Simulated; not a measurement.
## Effect of N vacancy, symmetric start on BN

The reference is a 24-atom supercell of BN in the h-BN type structure (space group P6_3/mmc, No. 194; a = 2.500 Å, c = 6.412 Å; layered, stacked along the Cartesian z axis) at its relaxed geometry.

The change: one N atom is removed, atoms relaxed at fixed cell.

Calculations: unnamed code, PBEsol-D3(BJ), PAW, cutoff 420 eV, no spin-orbit coupling. Γ-centred 6×6×6 mesh, Fermi–Dirac width 0.01 eV.

The pressure goes from zero to -7.2 GPa and the gap of the supercell goes from 4.08 eV to zero. The energy gained by relaxation comes out as 0.32 eV. The mean distance from the defect site to its nearest host atoms drops by 0.097 Å, from 1.44 Å to 1.35 Å.

Final structure:

```yaml
crystal:
  lattice:
    - [3.75069, -2.16546, -6.41170]
    - [-3.75069, 6.49639, 0.00000]
    - [3.75069, -2.16546, 6.41170]
  atoms:
    - { symbol: B, position: [0.03359, 0.32429, 0.28166] }
    - { symbol: B, position: [0.03211, 0.65785, 0.28353] }
    - { symbol: B, position: [0.03211, 0.99112, 0.28353] }
    - { symbol: B, position: [0.53166, 0.32429, 0.78359] }
    - { symbol: B, position: [0.53353, 0.65785, 0.78211] }
    - { symbol: B, position: [0.53353, 0.99112, 0.78211] }
    - { symbol: B, position: [0.96399, 0.35065, 0.71399] }
    - { symbol: B, position: [0.96399, 0.66066, 0.71399] }
    - { symbol: B, position: [0.96249, 0.00416, 0.71249] }
    - { symbol: B, position: [0.46278, 0.33646, 0.21278] }
    - { symbol: B, position: [0.46278, 0.67243, 0.21278] }
    - { symbol: B, position: [0.49717, 0.03883, 0.24717] }
    - { symbol: N, position: [0.79790, 0.66656, 0.54790] }
    - { symbol: N, position: [0.79790, 0.01257, 0.54790] }
    - { symbol: N, position: [0.29727, 0.33894, 0.04727] }
    - { symbol: N, position: [0.30462, 0.68691, 0.05462] }
    - { symbol: N, position: [0.30462, 0.00567, 0.05462] }
    - { symbol: N, position: [0.20086, 0.32431, 0.44796] }
    - { symbol: N, position: [0.20086, 0.65784, 0.44796] }
    - { symbol: N, position: [0.19723, 0.99101, 0.45145] }
    - { symbol: N, position: [0.69796, 0.32431, 0.95086] }
    - { symbol: N, position: [0.69796, 0.65784, 0.95086] }
    - { symbol: N, position: [0.70145, 0.99101, 0.94723] }
```

Other magnetic orders, which the real material may have, were not ruled out. The cell is small, so the values are those of an ordered compound at a high defect concentration; dilute-limit values will differ. The mesh was chosen for an insulator and is coarse for the gapless case. The defect started on the symmetric site and kept its symmetry, so it may sit on a saddle. Seeded moments were not kept for N vacancy. The defect cell was run spin-polarised and ends with 0.0 μB. It holds an odd number of electrons, so without a moment a band stays half filled and the gap must be zero. An isolated neutral N vacancy has an unpaired electron, so the closed gap belongs to this non-magnetic state and isn't a property of the dilute defect.
